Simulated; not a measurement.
Cell of (CdS)6/(CdSe)6 wurtzite (0001) superlattice on CdSe -2.0%, relaxed at this level with a, b, angles of the cell held:

```
CELL_PARAMETERS angstrom
      4.29515     0.00000     0.00000
     -2.14757     3.71971     0.00000
      0.00000     0.00000    41.90951
ATOMIC_POSITIONS crystal
  Cd 0.33333 0.66667 0.00099
  S  0.33333 0.66667 0.06233
  Cd 0.66667 0.33333 0.08080
  S  0.66667 0.33333 0.14225
  Cd 0.33333 0.66667 0.16067
  S  0.33333 0.66667 0.22213
  Cd 0.66667 0.33333 0.24055
  S  0.66667 0.33333 0.30201
  Cd 0.33333 0.66667 0.32043
  S  0.33333 0.66667 0.38189
  Cd 0.66667 0.33333 0.40030
  S  0.66667 0.33333 0.46176
  Cd 0.33333 0.66667 0.48018
  Se 0.33333 0.66667 0.54436
  Cd 0.66667 0.33333 0.56707
  Se 0.66667 0.33333 0.63110
  Cd 0.33333 0.66667 0.65385
  Se 0.33333 0.66667 0.71787
  Cd 0.66667 0.33333 0.74063
  Se 0.66667 0.33333 0.80465
  Cd 0.33333 0.66667 0.82741
  Se 0.33333 0.66667 0.89144
  Cd 0.66667 0.33333 0.91419
  Se 0.66667 0.33333 0.97820
```

All values below come from PBE (plane waves to 420 eV, PAW). No spin–orbit coupling. Its k-point mesh 9×9×1, Fermi–Dirac width 0.01 eV.

Question: Give the plane-averaged electrostatic potential energy of an electron along the normal (the smooth PAW potential), about its mean over the cell.

Answer: 
```
z (Å) | V (eV)
    0.000 | ###### -3.33
    0.437 | ############# -0.92
    0.873 | ###################### 2.27
    1.455 | ############################# 4.53
    1.892 | ####################### 2.62
    2.328 | ########## -1.90
    2.765 | # -5.22
    3.347 | ##### -3.91
    3.783 | ############# -1.00
    4.220 | ####################### 2.29
    4.657 | ############################# 4.45
    5.093 | ########################### 3.81
    5.675 | ########### -1.84
    6.112 | # -5.18
    6.548 | ## -4.93
    6.985 | ########## -1.91
    7.567 | ####################### 2.33
    8.004 | ############################# 4.49
    8.440 | ########################### 3.86
    8.877 | ############### -0.43
    9.313 | #### -4.20
    9.895 | ## -4.89
   10.332 | ########### -1.87
   10.768 | ################### 1.20
   11.205 | ############################ 4.15
   11.787 | ########################### 3.90
   12.224 | ############### -0.38
   12.660 | #### -4.16
   13.097 |  -5.54
   13.679 | ########### -1.83
   14.115 | ################### 1.24
   14.552 | ############################ 4.19
   14.988 | ############################# 4.51
   15.425 | #################### 1.26
   16.007 | #### -4.11
   16.444 |  -5.50
   16.880 | ######## -2.74
   17.317 | ################ 0.16
   17.899 | ############################ 4.22
   18.335 | ############################# 4.55
   18.772 | #################### 1.29
   19.209 | ######## -2.92
   19.645 |  -5.53
   20.227 | ######## -2.70
   20.664 | ################# 0.22
   21.100 | ########################## 3.57
   21.537 | ############################## 4.88
   22.119 | ###################### 2.18
   22.555 | ################ 0.01
   22.992 | ######### -2.47
   23.429 | #### -4.29
   23.865 | ######### -2.37
   24.447 | #################### 1.32
   24.884 | ############################ 4.28
   25.320 | ############################## 4.73
   25.757 | ###################### 2.12
   26.339 | ############## -0.67
   26.776 | ###### -3.45
   27.212 | ##### -3.97
   27.649 | ########### -1.63
   28.085 | #################### 1.28
   28.667 | ############################# 4.65
   29.104 | ############################ 4.20
   29.540 | ################### 1.14
   29.977 | ############## -0.71
   30.559 | #### -4.15
   30.996 | ####### -3.24
   31.432 | ############## -0.80
   31.869 | ####################### 2.41
   32.451 | ############################## 4.76
   32.887 | ######################### 3.18
   33.324 | ################# 0.43
   33.760 | ########### -1.61
   34.197 | #### -4.19
   34.779 | ######### -2.47
   35.216 | ################ 0.13
   35.652 | ########################## 3.43
   36.089 | ############################## 4.72
   36.671 | ###################### 1.98
   37.107 | ############### -0.17
   37.544 | ######## -2.66
   37.980 | ### -4.44
   38.417 | ######### -2.50
   38.999 | ################### 1.19
   39.436 | ############################ 4.14
   39.872 | ############################# 4.58
   40.309 | ###################### 1.94
   40.891 | ############## -0.82
   41.327 | ###### -3.61
   41.764 | #### -4.10
```
